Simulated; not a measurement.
A structure of (MgS)6/(ZnS)6 zinc blende (111) superlattice on MgS (MgS held in this type, which need not be the stable form) off equilibrium:

```
CELL_PARAMETERS angstrom
      4.02918     0.00000     0.00000
     -2.01459     3.48937     0.00000
      0.00000     0.00000    38.00597
ATOMIC_POSITIONS crystal
  Mg 0.00000 0.00000 0.00000
  S  0.00000 0.00000 0.06492
  Mg 0.33333 0.66667 0.08656
  S  0.33333 0.66667 0.15148
  Mg 0.66667 0.33333 0.17312
  S  0.66667 0.33333 0.23804
  Mg 0.00000 0.00000 0.25968
  S  0.00000 0.00000 0.32460
  Mg 0.33333 0.66667 0.34624
  S  0.33333 0.66667 0.41116
  Mg 0.66667 0.33333 0.43280
  S  0.66667 0.33333 0.49772
  Zn 0.00000 0.00000 0.51775
  S  0.00000 0.00000 0.57783
  Zn 0.33333 0.66667 0.59786
  S  0.33333 0.66667 0.65793
  Zn 0.66667 0.33333 0.67796
  S  0.66667 0.33333 0.73804
  Zn 0.00000 0.00000 0.75807
  S  0.00000 0.00000 0.81815
  Zn 0.33333 0.66667 0.83817
  S  0.33333 0.66667 0.89825
  Zn 0.66667 0.33333 0.91828
  S  0.66667 0.33333 0.97836
```

These are PBE (plane waves to 420 eV, PAW) values and carry that method's errors. No spin–orbit coupling. Its k-point mesh 9×9×1, Fermi–Dirac width 0.01 eV.

What forces act on the atoms (eV/Å, in the order given), and what is the pressure?


```csv
atom,Fx,Fy,Fz
Mg1,0.000,0.000,0.035
S2,0.000,0.000,-0.122
Mg3,0.000,0.000,0.126
S4,0.000,0.000,-0.126
Mg5,0.000,0.000,0.126
S6,0.000,0.000,-0.127
Mg7,0.000,0.000,0.126
S8,0.000,0.000,-0.126
Mg9,0.000,0.000,0.127
S10,0.000,0.000,-0.111
Mg11,0.000,0.000,0.094
S12,0.000,0.000,0.047
Zn13,0.000,0.000,-0.520
S14,0.000,0.000,0.561
Zn15,0.000,0.000,-0.571
S16,0.000,0.000,0.566
Zn17,0.000,0.000,-0.566
S18,0.000,0.000,0.566
Zn19,0.000,0.000,-0.566
S20,0.000,0.000,0.566
Zn21,0.000,0.000,-0.566
S22,0.000,0.000,0.537
Zn23,0.000,0.000,-0.539
S24,0.000,0.000,0.462
```

Pressure: -1.46 GPa.
